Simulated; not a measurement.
A short convergence ladder for Li2O (Fm-3m, 3 atoms in the cell)

```yaml
crystal:
  lattice:
    - [0.00000, 2.29845, 2.29845]
    - [2.29845, 0.00000, 2.29845]
    - [2.29845, 2.29845, 0.00000]
  atoms:
    - { symbol: Li, position: [0.25000, 0.25000, 0.25000] }
    - { symbol: Li, position: [0.75000, 0.75000, 0.75000] }
    - { symbol: O, position: [0.00000, 0.00000, 0.00000] }
```

Base method: LDA (PW92), default PAW files made with PBE (plane waves).

Base settings: basis.ecutwfc = 420 eV; kpoints.mp_grid.grid = 9 9 9; hamiltonian.xc = lda; hamiltonian.pseudopotentials = {kind: paw} (the program's default PAW files); scf.occupations.method = fermi_dirac; scf.occupations.width = 0.02 eV.

**The force threshold of a relaxation**

On Li2O (I4mm, 3 atoms in the cell): one atom moved by 0.15 angstrom.

In this ladder: relax = atoms.

The mesh stays at the base's, so the ladder's end is converged at best in this setting alone.

Only quantities that move along the ladder and can be compared are tabulated.

| relax.f_tol | largest force left (eV/Å) | relaxation steps |
|---|---|---|
| 0.2 eV/Å | 0.0177 | 3 |
| 0.1 eV/Å | 0.0177 | 4 |
| 0.05 eV/Å | 0.0177 | 4 |
| 0.03 eV/Å | 0.0177 | 4 |
| 0.02 eV/Å | 0.0177 | 4 |
| 0.01 eV/Å | 0.0003 | 5 |
| 0.005 eV/Å | 0.0003 | 5 |
| 0.002 eV/Å | 0.0003 | 5 |
| 0.001 eV/Å | 0.0002 | 6 |

Coarsest relax.f_tol that holds the largest force left within 0.005 eV/Å of the last step, with all finer ones: 0.01 eV/Å; the step before is off by 0.017 eV/Å.

On the base run: the starting cell has typed, rounded lattice constants, without a prior relaxation at this level. Its lattice was rescaled by up to half a per cent. In the base run, with a pressure of about -6 GPa the cell is away from its equilibrium volume at this level.

Keys are those of the program.
